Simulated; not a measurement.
A set of cells, compared by their band gap.

Cell A: Sn (white tin, I4₁/amd), 2 atoms in the cell, k-point mesh 22×22×22 on the run's own vectors.
```
Sn
1.0
    0.00000     0.00000     3.17516
   -2.92812     2.92812     1.58758
   -2.92812    -2.92812     1.58758
Sn
2
Direct
  0.00000   0.00000   0.00000
  0.25000   0.50000   0.50000
```

Cell B: SnSO4 (Pnma), 24 atoms in the cell, k-point mesh 6×5×4 on the run's own vectors.
SnO₄S is modelled in the orthorhombic space group Pnma (No. 62), Pearson symbol oP24. Lattice parameters: a = 8.837 Å, b = 5.333 Å, c = 7.155 Å, α = 90.00°, β = 90.00°, γ = 90.00°. Sn on 4c has 3 O at 2.224–2.242 Å (trigonal pyramidal). S on 4c has 4 O at 1.454–1.494 Å (tetrahedral). O1 on 4c is surrounded by 1 S at 1.454 Å. O2 on 4c has 1 S at 1.494 Å and 1 Sn at 2.224 Å (bent). O3 on 8d is surrounded by 1 S at 1.493 Å and 1 Sn at 2.242 Å (bent). (Neighbours: up to the widest gap in distance over summed covalent radii, below 1.35, at either atom; cation-cation and far metal-metal contacts left out.)

Cell C: SnO2 (rutile, P4₂/mnm), 6 atoms in the cell, k-point mesh 10×8×8 on the run's own vectors.
Space group P4₂/mnm (No. 136); a = 4.748 Å, b = 4.748 Å, c = 3.197 Å, α = 90.00°, β = 90.00°, γ = 90.00°

```
atom  site  symmetry       x       y       z
----  ----  --------  ------  ------  ------
Sn      2a      m.mm  0.0000  0.0000  0.0000
O       4f      m.2m  0.3059  0.3059  0.0000
```

All numbers come from an electronic-structure code, plane waves with PAW, the program's default PAW set, cutoff 500 eV. The structures are at rest with r2SCAN+D4; other levels are single points on them. Neutral cells; Fermi-Dirac smearing of at most 0.10 eV in the solids, energies taken to zero width. The lattices are those relaxed with r2SCAN+D4, so at other levels the solids can be strained. Larger cells are relaxed on a coarser mesh till forces fall under 0.03 eV/Å, which some starts already meet. No structure search was made; lower ones may exist. Spin-orbit coupling is left out. A dispersion term ran beside these levels; it doesn't touch the electrons. Gaps are highest filled to lowest empty Kohn-Sham level on the run's k-point mesh, states of defects and surfaces included; edges off the mesh make the true gap smaller, and under 0.08 eV counts as none; a gap is called direct where the least direct separation is within 0.02 eV of it.

Problem. What does r2SCAN give for the band gap of each cell (eV)?

Solution. 
| system | r2SCAN |
|---|---|
| A | none |
| B | 4.60 |
| C | 1.84 (direct) |

With r2SCAN the value is lowest for A and highest for B.
